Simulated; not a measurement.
**Pulling apart fcc Al on a (100) plane**

A periodic column of 6 atoms of fcc Al on a (100) plane, 12.1 Å high with a cross-section of 8.17 Å², is opened rigidly by δ between two planes (Al and Al) that lie 2.02 Å apart in the crystal; no atom relaxes. E is the energy per area over the closed crystal. It reaches 1.89 J/m² at δ = 3.5 Å and 1.902 J/m² at 7 Å, which is taken as W, the work of separation into unrelaxed faces. Rose's binding relation, made for metals, has E = W·[1 - (1 + t)·exp(-t)] with t = δ/λ, so each row gives a t, and t should be a line through zero in δ. At large t a small error in W moves t much: 1 % in W is about 0.05 at t = 3. The numbers are results of PBE (plane waves to 420 eV, PAW), not measurements. All rows share a 14×14×4 k mesh and Fermi-Dirac smearing of 0.1 eV (energies taken to zero smearing), without spin polarisation or spin-orbit coupling.

| δ (Å) | t | E (J/m²) |
|---|---|---|
| 0.30 | 0.50 | 0.173 |
| 0.45 | 0.78 | 0.348 |
| 0.60 | 1.06 | 0.545 |
| 0.80 | 1.44 | 0.802 |
| 1.00 | 1.82 | 1.031 |
| 1.70 | ? | ? |

The 5 complete rows are fitted with a straight line, t against δ. With u = δ - 0.63, the rows have u = -0.33000, -0.18000, -0.03000, 0.17000, 0.37000. Means: u 0, t 1.120. About the means, the sum of products is 0.58100 and the sum of squares of u is 0.30800; the slope is their ratio. Least squares gives t = 1.120 + 1.886·u. Residuals (row less fit): 0.002, -0.001, -0.003, -0.001, 0.002; standard error 0.003 (degrees of freedom: 3). The slope gives λ = 0.53 Å, and the line's value at δ = 0 is -0.07, where the relation has zero. The relation's largest opening stress is W/(e·λ) = 1.902/(2.718 × 0.53) × 10 = 13 GPa; the steepest step between computed openings has 13 GPa.

### Question
What does the fit predict for t at δ = 1.70, and how far is the calculated value from it?

### Answer
u = 1.07000, so t = 1.120 + 1.886 × 1.07000 = 3.138. The calculation gives 3.15, 0.012 above the prediction (0.5 % of the range of t in the table). The row lies outside the fitted rows, so this is an extrapolation.

 Openings of 0.15, 1.3, 2.2 and 2.8 Å were run too and aren't shown. Only series are tabulated where E rises all the way to W of 0.6 J/m² or more and the shown t lie near a line through zero, so the table doesn't show how often the relation holds.

In energy, the predicted t means E = 1.902 × [1 - (1 + 3.14)·exp(-3.14)] = 1.56 J/m², against 1.56 J/m² from the run.

Each row is one calculation, so residuals can be the form's limits or numerical noise.
